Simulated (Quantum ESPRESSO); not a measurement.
Worked example: zone-centre phonon calculation of TaN (P-6m2, 2 atoms in the cell) in Quantum ESPRESSO.

Method: LDA (PZ), GBRV 1.5 ultrasoft (LDA) pseudopotentials (plane waves; Quantum ESPRESSO).

```xyz
2
Lattice="2.9488 0.0000 0.0000 -1.4744 2.5537 0.0000 0.0000 0.0000 2.8989" Properties=species:S:1:pos:R:3 pbc="T T T"
Ta     0.0000     0.0000     1.4494
N      1.4744     0.8512     0.0000
```

Reference input (self-consistent single point, DFT, LDA (PZ), plane waves, GBRV 1.5 ultrasoft (LDA) pseudopotentials): ecutwfc = 40 Ry; ecutrho = 320 Ry; occupations = smearing; smearing = fd; degauss = 0.0073499 Ry; potentials = {Ta: ta_lda_v1.uspp.F.UPF, N: n_lda_v1.2.uspp.F.UPF}; K_POINTS = automatic 13 13 11 0 0 0; conv_thr = 1e-11 Ry; mixing_beta = 0.5. This run's input differs from it in these lines:

```diff
@@ -33,3 +33,3 @@
 K_POINTS {automatic}
-13 13 11  0 0 0
+12 12 11  0 0 0
```

Step 2 (ph.x):

```fortran
phonons at the zone centre
&INPUTPH
   prefix = 'TaN'
   outdir = './tmp'
   tr2_ph = 1.0d-14
   fildyn = 'dyn.G'
/
0.0 0.0 0.0
```

Step 3 (dynmat.x):

```fortran
&INPUT
   fildyn = 'dyn.G'
   asr = 'crystal'
/
```

Output (repeated stretches shortened):

Output of step 1:

```
     Self-consistent Calculation

     iteration #  1     ecut=    40.00 Ry     beta= 0.50

     negative rho (up, down):  9.699E-02 0.000E+00

     total energy              =    -162.11587194 Ry
     estimated scf accuracy    <       0.40286417 Ry

     iteration #  2     ecut=    40.00 Ry     beta= 0.50

     negative rho (up, down):  9.799E-02 0.000E+00

     total energy              =    -162.23080086 Ry
     estimated scf accuracy    <       0.24854526 Ry

     iteration #  3     ecut=    40.00 Ry     beta= 0.50

     negative rho (up, down):  9.960E-02 0.000E+00

     total energy              =    -162.27360484 Ry
     estimated scf accuracy    <       0.00245862 Ry

   [... 5 blocks of this kind left out ...]

     iteration #  9     ecut=    40.00 Ry     beta= 0.50

     negative rho (up, down):  9.999E-02 0.000E+00

     total energy              =    -162.27404545 Ry
     estimated scf accuracy    <          5.2E-10 Ry

     iteration # 10     ecut=    40.00 Ry     beta= 0.50

     negative rho (up, down):  9.999E-02 0.000E+00
     End of self-consistent calculation

     Number of k-points >= 100: set verbosity='high' to print the bands.

     the Fermi energy is    19.5793 ev

!    total energy              =    -162.27404545 Ry
     estimated scf accuracy    <          1.4E-12 Ry
     smearing contrib. (-TS)   =      -0.00022753 Ry
     internal energy E=F+TS    =    -162.27381792 Ry

     convergence has been achieved in  10 iterations

     negative rho (up, down):  9.999E-02 0.000E+00

     Forces acting on atoms (cartesian axes, Ry/au):

     atom    1 type  1   force =     0.00000000    0.00000000    0.00000000
     atom    2 type  2   force =     0.00000000   -0.00000000    0.00000000

     Total force =     0.000000     Total SCF correction =     0.000000

     negative rho (up, down):  9.999E-02 0.000E+00
          total   stress  (Ry/bohr**3)                   (kbar)     P=     -168.94
  -0.00108069   0.00000000   0.00000000         -158.97        0.00        0.00
   0.00000000  -0.00108069  -0.00000000            0.00     -158.97       -0.00
   0.00000000   0.00000000  -0.00128397            0.00        0.00     -188.88

   JOB DONE.
```

Output of step 2:

```
     Reading xml data from directory:

     ./tmp/TaN.save/

     G-vector sticks info
     --------------------
     sticks:   dense  smooth     PW     G-vecs:    dense   smooth      PW
     Sum         673     349    109                14263     5051     901

     negative rho (up, down):  9.999E-02 0.000E+00
     Reading collected, re-writing distributed wavefunctions in ./tmp/

     Number and degeneracy of irreps per q-point
       N         xq(1)         xq(2)         xq(3)   N irreps
       1   0.000000000   0.000000000   0.000000000       4
        2   2   1   1

     Calculation of q =    0.0000000   0.0000000   0.0000000

     phonons at the zone centre

     bravais-lattice index     =            0
     lattice parameter (alat)  =       5.5723  a.u.
   [... lines left out ...]
     Q(r) pseudized with  8 coefficients,  rinner =    0.900   0.900   0.900

     Mode symmetry, D_3h (-62m) point group:

     Atomic displacements:
     There are    4 irreducible representations

     Representation     1      2 modes -  To be done

     Representation     2      2 modes -  To be done

     Representation     3      1 modes -  To be done

     Representation     4      1 modes -  To be done

     Alpha used in Ewald sum =   2.8000

     negative rho (up, down):  9.999E-02 0.000E+00
     Representation #   1 modes #   1   2

     Self-consistent Calculation

      iter #   1   av.it.:   6.0
      thresh= 1.000E-02 alpha_mix =  0.700 |ddv_scf|^2 =  1.799E-06

      iter #   2   av.it.:  11.5
      thresh= 1.341E-04 alpha_mix =  0.700 |ddv_scf|^2 =  4.341E-08

   [... 3 blocks of this kind left out ...]

      iter #   6   av.it.:  11.4
      thresh= 3.387E-08 alpha_mix =  0.700 |ddv_scf|^2 =  9.040E-16
     End of self-consistent calculation

     Convergence has been achieved

     Representation #   2 modes #   3   4

   [... 2 blocks of this kind left out ...]

     Self-consistent Calculation

      iter #   1   av.it.:   6.0
      thresh= 1.000E-02 alpha_mix =  0.700 |ddv_scf|^2 =  1.101E-05

      iter #   2   av.it.:  10.3
      thresh= 3.318E-04 alpha_mix =  0.700 |ddv_scf|^2 =  8.045E-07

   [... 3 blocks of this kind left out ...]

      iter #   6   av.it.:  10.4
      thresh= 1.931E-08 alpha_mix =  0.700 |ddv_scf|^2 =  5.198E-16

     End of self-consistent calculation

     Convergence has been achieved

     Number of q in the star =    1
     List of q in the star:
          1   0.000000000   0.000000000   0.000000000

     Diagonalizing the dynamical matrix

     q = (    0.000000000   0.000000000   0.000000000 )

   [... lines left out ...]
     freq (    5) =      15.086716 [THz] =     503.238667 [cm-1]
     freq (    6) =      15.355280 [THz] =     512.197008 [cm-1]
 **************************************************************************

     Mode symmetry, D_3h (-62m) point group:

     freq (   1-   2) =         -8.1  [cm-1]   --> E'              I+R
     freq (   3-   3) =         -6.1  [cm-1]   --> A''2            I
     freq (   4-   5) =        503.2  [cm-1]   --> E'              I+R
     freq (   6-   6) =        512.2  [cm-1]   --> A''2            I
   JOB DONE.
```

Output of step 3:

```
     diagonalizing the dynamical matrix ...

 q =      0.00000000     0.00000000     0.00000000
 **************************************************************************
     freq (    1) =      -0.000000 [THz] =      -0.000006 [cm-1]
 (  0.113169   0.000000    -0.674668   0.000000    -0.178931   0.000000   )
 (  0.113169   0.000000    -0.674668   0.000000    -0.178931   0.000000   )
     freq (    2) =      -0.000000 [THz] =      -0.000003 [cm-1]
 (  0.697764   0.000000     0.104716   0.000000     0.046479   0.000000   )
 (  0.697764   0.000000     0.104716   0.000000     0.046479   0.000000   )
     freq (    3) =       0.000000 [THz] =       0.000006 [cm-1]
 ( -0.017848   0.000000    -0.184006   0.000000     0.682513  -0.000000   )
 ( -0.017848   0.000000    -0.184006   0.000000     0.682513  -0.000000   )
     freq (    4) =      15.083527 [THz] =     503.132295 [cm-1]
 (  0.031299   0.000000     0.070547  -0.000000     0.000000   0.000000   )
 ( -0.404332   0.000000    -0.911350   0.000000     0.000000  -0.000000   )
     freq (    5) =      15.083527 [THz] =     503.132295 [cm-1]
 ( -0.070547   0.000000     0.031299   0.000000     0.000000  -0.000000   )
 (  0.911350  -0.000000
     Polarizability (A^3 units)
     multiply by 1.000000 for Clausius-Mossotti correction
         0.000000    0.000000    0.000000
         0.000000    0.000000    0.000000
         0.000000    0.000000    0.000000

     IR activities are in (D/A)^2/amu units

# mode   [cm-1]    [THz]      IR
    1     -0.00   -0.0000    0.0000
    2     -0.00   -0.0000    0.0000
    3      0.00    0.0000    0.0000
    4    503.13   15.0835    0.0000
    5    503.13   15.0835    0.0000
    6    512.18   15.3549    0.0000

   JOB DONE.
```

The self-consistent run converged in 10 iterations. The zeros for polarizability and IR activity in step 3 are placeholders, not results: ph.x was not asked for the dielectric tensor or effective charges. By symmetry the optical modes (E' and A''2) are IR-active.

Summary of the result:
```
Quantity                                                                  Result
--------------------------------------------------------  ----------------------
Free energy E − TS                                                 -2207.8509 eV
Fermi level (on the code's own zero)                                    19.58 eV
Pressure                                                              -16.89 GPa
Zone-centre frequencies (cm⁻¹; negative means imaginary)  0, 0, 0, 503, 503, 512
```

The starting cell comes from a database of computed structures (which also holds hypothetical and non-ambient phases and stackings), without a prior relaxation at this level. Its lattice was rescaled by up to half a per cent. Spin polarisation is off. With a pressure of about -17 GPa the cell is away from its equilibrium volume at this level.
